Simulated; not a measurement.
System: ZrAl3 (I4/mmm, No. 139). Method: r²SCAN (PAW).

Numerical settings: plane-wave cutoff 560 eV, 20×20×20 k mesh, Fermi–Dirac smearing 0.05 eV, scalar-relativistic PAW data made under PBE.

Response to compression and expansion:

Shape and atoms are relaxed at each volume.

```csv
V (Å³/atom),P (GPa),c (Å),a (Å)
16.542,4.87,16.971,3.949
16.887,2.31,17.099,3.975
17.232,0.00,17.223,4.001
17.576,-2.10,17.347,4.026
17.921,-3.99,17.470,4.051
```

Note: the bulk modulus comes from volumes at which shape and atoms were relaxed.

The program is a quantum-chemistry and plane-wave code.
